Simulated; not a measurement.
Functionals compared on the (21-31) surface of hexagonal (lonsdaleite) Ge in its 1x1 cell, outermost plane spacing 0.22 Å in the ideal cut (in the relaxation 2 Ge–Ge bonds formed), in the program (plane waves, PAW). The structure was relaxed with PBE; the other rows are single points on it, each with its references at the same level. Cutoff 420 eV (500 eV for r2SCAN).

Model: 36-atom slab, 11.1 Å thick at the start, 4x3x1 mesh, Fermi-Dirac 0.025 eV, dipole correction, all atoms relaxed; symmetry of the start imposed; no spin (no spin-polarised run to compare, though such a face may carry moments), no spin-orbit, no U. Its gap by band count is narrow, 0.10 eV on this mesh, and the smearing reaches across it. These notes are the PBE run's.

```json
[
 {"functional": "PBE", "surface energy (J/m²)": "0.91", "rough cost of the single point": "–"},
 {"functional": "LDA", "surface energy (J/m²)": "1.11", "rough cost of the single point": "around 11 core-minutes (rough)"},
 {"functional": "PBEsol", "surface energy (J/m²)": "1.02", "rough cost of the single point": "roughly 12 core-minutes"},
 {"functional": "RPBE", "surface energy (J/m²)": "0.80", "rough cost of the single point": "roughly 12 core-minutes"},
 {"functional": "r2SCAN", "surface energy (J/m²)": "(withheld)", "rough cost of the single point": "very roughly 22 core-minutes"}
]
```

Question: What belongs in the gaps?

Answer: 
- r2SCAN, surface energy (J/m²): 1.13

The program is a code for electronic structure.
